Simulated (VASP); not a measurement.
HfN: energy against volume

HfN (rock salt, Fm-3m, 11.318 Å³/atom and stress up to 0.17 GPa in the relaxed cell, cube axes along x, y and z) under an equal strain ε along all three axes. PBEsol in VASP (plane waves, PAW), 600 eV, 18×18×18 Γ-centred mesh, Methfessel-Paxton smearing 0.10 eV; ions are relaxed, or left where forces stay under 0.02 eV/Å, within the symmetry of each cell.

Here V stands for volume and E for E less E0.

```csv
volume (Å³/atom),E less E0 (meV/atom),pressure (GPa)
10.653,40.00,20.01
10.817,22.17,14.44
10.982,9.74,9.23
11.149,2.43,4.37
11.318,0.00,-0.17
11.489,2.22,-4.40
11.661,8.85,-8.34
11.835,19.68,-12.01
12.011,34.50,-15.42
12.368,?,?
```

The 9 complete rows are fitted with the third-order Birch-Murnaghan form, a cubic in V^(-2/3), E against V. With u = V^(-2/3) - 0.198, the rows have u = 0.008547, 0.006454, 0.004401, 0.002375, 0.000375, -0.001598, -0.003534, -0.005445, -0.007331. Least squares gives E = 0.071 - 407.13·u + 589421·u² + 575966·u³. Residuals (row less fit): -0.009, 0.020, -0.005, -0.006, -0.001, -0.004, 0.004, 0.010, -0.006; standard error 0.012 (degrees of freedom: 5). Its minimum lies at u = 0.000345, so V0 = (0.198345)^(-3/2) = 11.32. There d²E/du² = 1180000 and d³E/du³ = 3456000, so B0 = (4/9) × 11.32^(-7/3) × 1180000 × 0.160218 = 292 GPa (the last factor turns the table's units into GPa).

Q: What does the fit predict for E at V = 12.368, and how far is the calculated value from it?

A: u = -0.011018, so E = 0.071 - 407.13 × (-0.011018) + 589421 × (-0.011018)² + 575966 × (-0.011018)³ = 75.340 meV/atom. The calculation gives 75.33 meV/atom, 0.010 meV/atom below the prediction (0.0 % of the range of E in the table). The row lies outside the fitted rows, so this is an extrapolation. From the scatter of the fitted rows alone, a prediction at this place has a standard error of 0.048 meV/atom, so the miss is 0.2 times that.

In a metal these values are sensitive to mesh and smearing; energies are taken to zero smearing, stresses follow the free energy. Other structures, which can take over under pressure, weren't tried. The same form fitted to the pressure column gives B0' = 4.3. For HfN: the electron count is odd and the run is not spin-polarised, which forces a metal. Rows are the converged runs of the series near zero and its far end; series whose fitted rows scatter by over a few per cent of the range, as at a crossing or softening among them, aren't shown in this form.
